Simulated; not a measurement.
## A computed series for ZnSiP2: response to strain

The reference is ZnSiP₂ in the chalcopyrite structure (space group I-42d, No. 122).

```yaml
crystal:
  lattice:
    - [-2.70926, 2.70926, 5.26983]
    - [2.70926, -2.70926, 5.26983]
    - [2.70926, 2.70926, -5.26983]
  atoms:
    - { symbol: Zn, position: [0.00000, 0.00000, 0.00000] }
    - { symbol: Zn, position: [0.75000, 0.25000, 0.50000] }
    - { symbol: Si, position: [0.50000, 0.50000, 0.00000] }
    - { symbol: Si, position: [0.25000, 0.75000, 0.50000] }
    - { symbol: P, position: [0.87500, 0.85768, 0.48268] }
    - { symbol: P, position: [0.14232, 0.62500, 0.01732] }
    - { symbol: P, position: [0.37500, 0.39232, 0.51732] }
    - { symbol: P, position: [0.60768, 0.12500, 0.98268] }
```

Cartesian axes are those of the cell as printed.

Strains are applied to the cell and any free atomic positions relax.

Level of theory: PBE, scalar-relativistic without spin-orbit coupling.

Notes on the quantities. energy relative to the base: free energy F.

```tsv
uniaxial strain ε_zz (%)	energy relative to the base (meV/atom)
-3	7.4
-2.25	?
-1.5	1.8
-0.75	0.5
0	0.0
```

Fit ΔE = Aε² + Bε³ (ε in %) to the rows shown and predict the withheld row.

Least squares on the printed values gives A = 0.794 and B = -0.0092 meV/atom (largest residual 0.0 meV/atom); this predicts 4.1 meV/atom, and the run gives 4.1 meV/atom, in agreement.

No phonon test of stability was made.
